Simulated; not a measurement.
VPbO3, element substitutions

The parent structure is VPbO₃ (space group P4mm, No. 99; a = 3.7511 Å, c = 4.7323 Å; ferromagnetic).

Each row replaces one element on all its sites; cell and atoms are relaxed.

Level of theory: DFT with PBEsol, PAW potentials and a 420 eV plane-wave cutoff, scalar-relativistic without spin-orbit coupling.

**Question.** Only one of these has a band gap. Which?
(A) Pb → Si
(B) O → Se
(C) Pb → Re

**Answer.** A, Pb → Si. Computed: Pb → Re: zero; Pb → Si: 0.18 eV; O → Se: zero

The magnetic state is the one reached from the starting moments; the real material's order can differ, and small cells can't hold many antiferromagnetic ones. No phonon test of stability was made. As relaxed here, VReO3, VSiO3 and VPbSe3 are hypothetical phases, not in the database extracts checked. No Hubbard U is applied, and correlation can decide whether such a compound is a metal. A zero or small gap of VSiO3 can be the functional's error rather than a property of the material.
